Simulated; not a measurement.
Take BAs in the zinc blende structure (space group F-43m, No. 216; a = 4.809 Å) as the base. Axes: x, y, z lie along the cube axes.

It is then changed as follows: tensile biaxial strain of 1.50 % in the plane normal to [001], as in epitaxy on a mismatched substrate; the out-of-plane cell vector and the atoms relax.

Computed with PBE (PAW; 420 eV plane waves; no spin-orbit coupling).

**Question.** Give the band edges at the high-symmetry points of the new zone, measured from its valence-band maximum.

**Answer.** 
```json
[
 {"point": "Γ", "valence edge (eV)": "0.00", "conduction edge (eV)": "3.00"},
 {"point": "X", "valence edge (eV)": "-3.95", "conduction edge (eV)": "1.44"},
 {"point": "P", "valence edge (eV)": "-5.09", "conduction edge (eV)": "5.30"},
 {"point": "N", "valence edge (eV)": "-1.76", "conduction edge (eV)": "2.29"},
 {"point": "M", "valence edge (eV)": "-4.17", "conduction edge (eV)": "1.18"},
 {"point": "S", "valence edge (eV)": "-3.65", "conduction edge (eV)": "1.71"},
 {"point": "S₀", "valence edge (eV)": "-3.65", "conduction edge (eV)": "1.71"},
 {"point": "R", "valence edge (eV)": "-5.07", "conduction edge (eV)": "4.92"},
 {"point": "G", "valence edge (eV)": "-5.07", "conduction edge (eV)": "4.92"}
]
```

The gap is 0.91 eV, indirect, Γ → Γ–M (82 % along).

Stability against distortions was not tested. Labels are those of the standard path for the cell's own space group.
